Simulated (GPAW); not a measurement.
A self-consistent single point of RuO2 (P4_2/mnm, 6 atoms in the cell) with GPAW.

Method: PBE+U, GPAW PAW datasets PBE (gpaw-data 1.0.1) (plane waves; GPAW 25.7.0).

```
CELL_PARAMETERS angstrom
      4.43274     0.00000     0.00000
      0.00000     4.43274     0.00000
      0.00000     0.00000     3.07680
ATOMIC_POSITIONS crystal
  Ru 0.50000 0.50000 0.50000
  Ru 0.00000 0.00000 0.00000
  O  0.80544 0.19456 0.50000
  O  0.19456 0.80544 0.50000
  O  0.30544 0.30544 0.00000
  O  0.69456 0.69456 0.00000
```

Reference input (self-consistent single point, DFT PBE, plane waves, GPAW PAW datasets PBE (gpaw-data 1.0.1)): mode = pw; ecut = 950 eV; xc = PBE; kpts = 6 6 9; mesh shift (steps) = 0 0 0; occupations.name = methfessel-paxton; occupations.width = 0.1 eV; occupations.order = 0; nbands = -10; convergence.forces = 0.001 eV/Å; symmetry.symmorphic = false; symmetry.tolerance = 0.0005. This run's input differs from it in these lines:

```diff
@@ -18,2 +18,3 @@
             xc='PBE',
+            setups={'Ru': ':d,7.0'},
             kpts={'size': (6, 6, 9), 'gamma': True},
```

Log, with long lists cut:

```
     iter     time        total  log10-change:
                         energy   eigst   dens  force
iter:   1 --:--:--   -36.442018
iter:   2 --:--:--   -34.804073   -1.36  -1.11
iter:   3 --:--:--   -32.462005   -0.79  -1.18
iter:   4 --:--:--   -32.980499   -2.59  -1.54
iter:   5 --:--:--   -35.011167   -1.58  -1.53
   [... 6 lines left out ...]
iter:  12 --:--:--   -35.905529   -3.00  -2.34
iter:  13 --:--:--   -35.848598   -3.86  -2.33
iter:  14 --:--:--   -36.094304   -2.65  -2.35
iter:  15 --:--:--   -36.105462   -3.26  -2.35
iter:  16 --:--:--   -36.116447c  -3.24  -2.27
iter:  17 --:--:--   -36.135190   -4.40  -2.37
   [... lines left out ...]
   [... 8 lines left out ...]
iter:  33 --:--:--   -36.216859c  -7.12  -3.84
iter:  34 --:--:--   -36.216883c  -6.57  -3.86
iter:  35 --:--:--   -36.216897c  -7.36  -3.90
iter:  36 --:--:--   -36.216935c  -6.82  -3.92
iter:  37 --:--:--   -36.216945c  -7.41c -4.03c
iter:  38 --:--:--   -36.216955c  -6.78  -4.09c
iter:  39 --:--:--   -36.216955c  -8.04c -4.24c -1.94
iter:  40 --:--:--   -36.216961c  -7.16  -4.26c
iter:  41 --:--:--   -36.216961c  -7.55c -4.48c -2.33
iter:  42 --:--:--   -36.216961c  -8.24c -4.53c -2.76
iter:  43 --:--:--   -36.216963c  -7.97c -4.57c -2.38
iter:  44 --:--:--   -36.216963c  -8.38c -4.64c -3.08c
Converged after 44 iterations.

Dipole moment: (-0.000000, -0.000000, -0.000000) |e|*Ang

Energy contributions relative to reference atoms: (reference = -254653.659170)

Kinetic:        +78.991808
Potential:      -78.267270
External:        +0.000000
XC:             -36.354988
Entropy (-ST):   -0.000000
Local:           -0.586513
SIC:             +0.000000
--------------------------
Free energy:    -36.216963
Extrapolated:   -36.216963

Showing only first 2 kpts
 Kpt  Band  Eigenvalues  Occupancy
  0    26      6.36141    2.00000
  0    27      6.89251    2.00000
  0    28      8.38817    0.00000
  0    29     10.38136    0.00000

  1    26      6.51970    2.00000
  1    27      6.74196    2.00000
  1    28      8.37928    0.00000
  1    29     10.56576    0.00000

Fermi level: 7.89478

Gap: 0.913 eV
Transition (v -> c):
   [... lines left out ...]
Direct gap: 1.496 eV
   [... lines left out ...]
  0 Ru    0.00000    0.00000    0.00000
  1 Ru   -0.00000    0.00000    0.00000
  2 O    -0.87584    0.87584    0.00000
  3 O     0.87584   -0.87584    0.00000
  4 O    -0.87584   -0.87584    0.00000
  5 O     0.87584    0.87584    0.00000

Stress tensor:
    -0.117626    -0.000000     0.000000
    -0.000000    -0.117626     0.000000
     0.000000     0.000000    -0.197611
Stress (GPa, Voigt): [-18.8458 -18.8458 -31.6608   0.       0.      -0.    ]
```

The run converged in 44 iterations. GPAW prints stress with tension positive. Against the reference run the largest force goes from 0.028 to 1.239 eV/Å.

At such cutoffs GPAW's stress carries a finite-basis (Pulay) error, which enters relaxed cells too; its log prints stress with tension positive.

The starting cell comes from a database of computed structures (which also holds hypothetical and non-ambient phases and stackings), without a prior relaxation at this level. Its lattice was rescaled by a random factor within 2.5 % of one. Spin polarisation is off. The U value is a test value, and with U on an open shell several self-consistent states can exist. The forces above 1 eV/Å come from the added U, since the same geometry gives small ones without it. The gap of 0.913 eV on this mesh also comes from the large U in a spin-paired state: the reference run without U is metallic, as is real RuO2.

Cost on one core of a shared machine: roughly 7 min.
